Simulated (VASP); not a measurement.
PtS2: energy against strain

PtS2 (1T layered, P-3m1, 22.632 Å³/atom and stress up to 0.10 GPa in the relaxed cell, c along z) under a strain ε along c (axis z), the other axes held. PBE in VASP (plane waves, PAW), 480 eV, 10×10×6 Γ-centred mesh, Gaussian smearing 0.05 eV; ions are relaxed, or left where forces stay under 0.02 eV/Å, within the symmetry of each cell. Against the start cell, which lies near the measured one, the relaxed cell differs by 24.1 % in volume and 21.8 % in c; the values below rest on it. Its relaxation stopped short of the minimum along c, on the flat curve that PBE gives for weakly bound layers, so the energy still falls as the cell is stretched from zero strain.

Here s stands for strain and y for E less E0.

```csv
strain (%),E less E0 (meV/atom)
-3.00,?
-1.50,0.37
-1.00,0.23
-0.50,0.11
0.00,0.00
0.50,-0.09
1.00,-0.18
1.50,-0.26
```

Q: Using a parabola, estimate the missing y at s = -3.00 from the other rows, showing the fit.

A: Least squares gives y = 0.002 - 0.2079·s + 0.0233·s². Residuals (row less fit): 0.004, -0.003, -0.002, -0.002, 0.006, 0.003, -0.003; standard error 0.005 (degrees of freedom: 4). Twice the quadratic coefficient over the volume, 2 × 0.0233 meV × 10⁴ × 0.1602 / 22.632 Å³, is the stiffness along c at this over-expanded cell, 3.3 ± 0.3 GPa (± standard error of the fit, which holds the terms cut off); it is not the C33 of the equilibrium crystal. At the withheld row, y = 0.002 - 0.2079 × (-3.0) + 0.0233 × (-3.0)² = 0.835 meV/atom. The calculation gives 0.89 meV/atom, 0.055 meV/atom above the prediction (4.8 % of the range of y in the table). The row lies outside the fitted rows, so this is an extrapolation. The scatter of the fitted rows lies at the last printed digit.

Spin-orbit coupling is left out, which can shift these values for the heavy elements here. For PtS2: without a dispersion term in the relaxation, distances and binding between the weakly bound layers, chains or molecules are unreliable, and so is what depends on them. Rows are the converged runs of the series near zero and its far end, less any whose ions stayed unrelaxed beside relaxed ones; series whose fitted rows scatter by over a few per cent of the range, as at a crossing or softening among them, aren't shown in this form. Most that stay on the fit to the last digits aren't either.
